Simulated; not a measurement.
The (0001) surface of hexagonal WC in its 1x1 cell (cut with top plane W, bottom plane C), outermost plane spacing 1.42 Å in the ideal cut

Calculation: PBE (plane waves to 420 eV, PAW).

Slab: 20 atoms, C10W10, 27.0 Å thick at the start; k 15x15x1, smearing 0.1 eV, dipole-corrected; all atoms relaxed; symmetry of the start imposed; no spin, no spin-orbit, no U.

```json
{
 "surface energy (mean of two unlike faces)": "4.69 J/m²",
 "surface energy before relaxation (mean of two unlike faces)": "5.76 J/m²",
 "work_function_of_the_top_face": "4.96 eV",
 "energy_released_by_relaxation": "1.00 eV",
 "cost": "very roughly 5 core-minutes"
}
```
